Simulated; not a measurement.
# ZnS: response to strain

Base system: ZnS in the zinc blende structure (space group F-43m, No. 216; a = 5.4434 Å). Axes: x, y, z lie along the cube axes.

Strains are applied to the cell and any free atomic positions relax.

Calculations: PBE (PAW; 420 eV plane waves; no spin-orbit coupling).

Notes on the quantities. energy relative to the base: free energy F.

```tsv
uniaxial strain ε_zz (%)	energy relative to the base (meV/atom)
-3	5.6
-2.5	3.9
-2	2.5
-1.5	1.4
-1	0.6
-0.5	?
0	0.0
```

Fit ΔE = Aε² + Bε³ (ε in %) to the rows shown and predict the withheld row.

Least squares on the printed values gives A = 0.623 and B = 0.00021 meV/atom (largest residual 0.0 meV/atom); this predicts 0.2 meV/atom, and the run gives 0.2 meV/atom, in agreement.

Stability against distortions was not tested.
